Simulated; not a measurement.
We consider SrSnO3 (I4/mcm, No. 140, 10 atoms in the cell; start mp-12867; a measured phase of this formula has another space group), described by LDA (PAW).

Settings: plane-wave cutoff 520 eV, 8×8×8 k mesh, Fermi–Dirac smearing 0.01 eV, scalar-relativistic PAW data made under PBE.

Cell (relaxed at this level):

Space group I4/mcm (No. 140); a = 5.600 Å, b = 5.600 Å, c = 8.164 Å, α = 90.00°, β = 90.00°, γ = 90.00°

```tsv
atom	site	symmetry	x	y	z
Sr	4b	-42m	0.0000	0.5000	0.2500
Sn	4c	4/m..	0.0000	0.0000	0.0000
O	8h	m.2m	0.3083	0.1917	0.0000
O	4a	422	0.0000	0.0000	0.2500
```
(The calculation used a cell of 10 atoms; values per cell refer to that cell.)

Problem. What does this level give for the band gap and smallest direct gap on the k points sampled?

Solution. 
- band gap: 2.17 eV
- smallest direct gap on the k points sampled: 2.20 eV

Spin–orbit coupling is not included.

A start named mp-… is a Materials Project structure, which need not be a measured phase.
